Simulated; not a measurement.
**CdTe, response to strain**

Base system: CdTe in the rock salt structure (space group Fm-3m, No. 225; a = 6.0237 Å; a model cell; relaxed with 0.1 eV smearing). Axes: x, y, z lie along the cube axes.

Strains are applied to the cell and any free atomic positions relax; under stress the whole cell relaxes.

Method: PBE-D3(BJ), without spin-orbit coupling.

Notes on the quantities. energy relative to the base: free energy F.

```json
[
 {"change": "base", "shortest interatomic distance": "3.012 Å", "energy relative to the base": "0 meV/atom"},
 {"change": "isotropic strain −0.97 %", "shortest interatomic distance": "2.983 Å", "energy relative to the base": "…"},
 {"change": "isotropic strain +4.98 %", "shortest interatomic distance": "3.162 Å", "energy relative to the base": "+85 meV/atom"},
 {"change": "uniaxial stress, 5 GPa compression along x", "shortest interatomic distance": "…", "energy relative to the base": "…"},
 {"change": "uniaxial stress, 0.5 GPa compression along z", "shortest interatomic distance": "…", "energy relative to the base": "+0.2 meV/atom"}
]
```

Problem. Complete the table.

Solution. 
- isotropic strain −0.97 %, energy relative to the base: +4.1 meV/atom
- uniaxial stress, 5 GPa compression along x, shortest interatomic distance: 2.885 Å
- uniaxial stress, 5 GPa compression along x, energy relative to the base: +17 meV/atom
- uniaxial stress, 0.5 GPa compression along z, shortest interatomic distance: 2.996 Å

Stability under load was not tested beyond the relaxation. The base started in Pnma and relaxed to Fm-3m at this level. The final runs are not spin-polarised. This is not the structure that CdTe has at room temperature and ambient pressure.
